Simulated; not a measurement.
An input (plane-wave PAW DFT at the PBEsol level (420 eV), without spin-orbit coupling):

Input:
```yaml
crystal:
  lattice:
    - [3.2797511215, 0, 0]
    - [0, 3.2797511215, 0]
    - [1.6398755607, -1.6398755607, 4.1032647518]
  atoms:
    - { symbol: Sc, position: [0, 0, 0] }
    - { symbol: Cu, position: [0.3258205264, 0.6741794736, 0.3483589472] }
    - { symbol: Cu, position: [0.6741794736, 0.3258205264, 0.6516410528] }
basis: { ecutwfc: 420, ecutrho_ratio: 4, xc_grid: 2, fft_grid_basis: typed }
kpoints: { mp_grid: { grid: [20, 20, 20] } }
hamiltonian:
  xc: pbesol
  dispersion: none
  pseudopotentials: { kind: paw }
scf: { occupations: { method: fermi_dirac, width: 0.05 } }
relax: { f_tol: 0.005, max_steps: 50, cell: { stress_tol: 0.01, fix: [a, b, gamma] } }
output: { forces: true, stress: true }
checkpoint: { write: state.ck, write_every: 1000 }
```

Problem. Which symmetry and how many k-points will the program report, and about how many plane waves at Γ?

Solution. Space group I4/mmm (ITA 139) with 16 operations, k-points 641 of 8000, and 865 plane waves at Γ.

Problem. And the final pressure?

Solution. -0.95 GPa (compression positive).

The cells carry an imposed strain or load. Whether these cells are dynamically stable was not tested. All final runs are without spin polarisation. The cell was made from ScCu2 (space group I4/mmm, No. 139; a cell from a computed database, its experimental status unchecked) by this change: biaxial strain +0.87 %, plane normal [001], relaxed out of plane.
